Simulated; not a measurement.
Start of a relaxation of Pt 2H (hh):

```
CELL_PARAMETERS angstrom
      2.80721     0.00000     0.00000
     -1.40361     2.43112     0.00000
      0.00000     0.00000     4.58416
ATOMIC_POSITIONS crystal
  Pt 0.00000 0.00000 0.00000
  Pt 0.33333 0.66667 0.50000
```

These are PBE (plane waves to 420 eV, PAW) values and carry that method's errors. No spin–orbit coupling. Its k-point mesh 27×27×24, Fermi–Dirac width 0.1 eV.

Held fixed: nothing of the cell; free forces relaxed under 0.01 eV/Å.

### Question
What does it relax into, and how much energy is released?

### Answer
The energy falls by 0.028 eV, and the end has space group P6_3/mmc, which the start had and the run cannot lower.

```
CELL_PARAMETERS angstrom
      2.76772     0.00000     0.00000
     -1.38386     2.39691     0.00000
      0.00000     0.00000     4.75438
ATOMIC_POSITIONS crystal
  Pt 0.00000 0.00000 0.00000
  Pt 0.33333 0.66667 0.50000
```
